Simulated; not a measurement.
# Be interstitial in zinc-blende AlP

Method: PBE, PAW (plane waves to 420 eV). A 2×2×2 supercell of 64 sites was used; the energies come from a 2×2×2 shifted sampling of its zone. Site at the start: void with 4Al nearest. Energies of charged states are corrected for periodic images (point charge plus alignment at distant sites). Dielectric constants: PBE linear response of the host. Host gap at this level: 1.63 eV. These values are not converged in cell size to better than tenths of an eV. The semilocal functional narrows the gap, so deep levels can fall outside it. Spin–orbit coupling is left out. Each state is the lowest found from its start.

Formation energies E_f are given with the Fermi level at the valence-band maximum. Chemical conditions: P-rich (Δμ(Be) = -1.05 eV, bounded by BeP2 (C2/c); only phases computed here count, gases as isolated molecules at 0 K). Reference phases: Be: hcp Be.

The name describes the start; the neighbours show where the added atom ended.

```
charge         moment (μB)  largest move off a lattice site (Å)  neighbours of the added atom at the end (Å)  image correction with alignment (eV)  E_f, P-rich (eV)
------  ------------------  -----------------------------------  -------------------------------------------  ------------------------------------  ----------------
+2      not spin-polarised                                 0.10               P 2.31, P 2.31, P 2.31, P 2.31                                  0.76              1.05
+1†                    1.0                                 0.08               P 2.31, P 2.31, P 2.31, P 2.31                                  0.24                 –
0*      not spin-polarised                                 0.07               P 2.31, P 2.31, P 2.31, P 2.31                                     –                 –
```

* At this level the carrier isn't localised at the defect: at charge 0 electrons occupy the conduction band. Such a state is shallow or no state of the defect, and this cell gives it no level.

† Not settled in this cell, so no level is given: charge +1: a level filled in part, carriers not clearly localised.

No other site or start that was run ended lower by more than 0.1 eV.
